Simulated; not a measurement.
Start from Mg3Sb2 (space group P-3m1, No. 164; a = 4.569 Å, c = 7.250 Å). Axes: x lies along a and z along c of the hexagonal cell.

Calculations: DFT with r2SCAN, PAW potentials and a 500 eV plane-wave cutoff, no SOC, earlier PAW set.

It is then changed as follows: every lattice vector is stretched by 2.12 %; the atoms relax in the strained cell.

**Question.** Predict the stress tensor and what it implies for the stiffness.

**Answer.** Stress of the strained cell less that of the base (GPa, compression positive):
```
  -2.64    0.00    0.00
   0.00   -2.64    0.00
   0.00    0.00   -2.35
```

Then B = −ΔP/(ΔV/V₀) with ΔV/V₀ = 0.0650 gives secant stiffness values (nonlinear terms included at this strain): B (at held cell shape, above the free-shape value) ≈ 39 GPa.

As a check, the harmonic strain energy −½ V₀ Δσ:ε is 13 meV/atom; the computed energy rise is 14 meV/atom.

Whether these cells are dynamically stable was not tested.
